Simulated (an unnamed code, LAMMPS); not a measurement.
Σ51 (1 1 10) [1-10] symmetric tilt, annealed from start 2, in Si (diamond structure). Cell 39.06 × 15.47 × 26.43 Å, Si768, 768 atoms. Prepared with modified Tersoff potential of Kumagai et al. (Si.tersoff.mod) (LAMMPS): 40 ps at 1250 K, cooling over 40 ps and minimisation with the cell free along the normal, at the potential's lattice parameter; then scaled to the PBE one. 

Basis: localised support functions (accuracy medium) on a full density matrix. k-points: zone centre alone; occupations: Fermi-Dirac, 0.020 eV; spin polarisation not allowed. No spin-orbit coupling.

Question: Estimate the energy, gap and bonding that PBE, support functions at accuracy medium on the grid of 420 eV run with the unnamed code returns for this input.

Answer: 
- energy over the perfect crystal(s), per atom: 85 meV/atom
- boundary energy (mean of two; the reference samples k-space alike but not identically): 0.87 J/m²
- electronic character of the cell: no gap resolved at this smearing
- coordination (neighbours within 2.821 Å): 1.2 % 3-fold, 96.9 % 4-fold, 2.0 % 5-fold
- Si-Si bonds, mean ± spread: 2.381 ± 0.049 Å
- bond angles, mean ± spread: 109.3° ± 8.0°
- pressure: -0.53 GPa
